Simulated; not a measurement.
Take V₅Si₃ (space group I4/mcm, No. 140; a = 9.309 Å, c = 4.677 Å) as the base.

Method: PBEsol/PAW, no spin-orbit coupling.

For the base:

| Quantity | Value |
|---|---|
| Lattice parameter a | 9.309 Å |
| c/a ratio | 0.502 |

The change: a hydrostatic pressure of 0.3 GPa.

Task: How does this affect the lattice parameter a?

Result: The lattice parameter a decreases by 0.004 Å to 9.305 Å.

Task: How does this affect the c/a ratio?

Result: The c/a ratio is still 0.502.

Load acts through the strain it causes; cell and atoms are relaxed under it. Stability against distortions was not tested. Seeded moments were not kept for the base. The final runs are not spin-polarised.
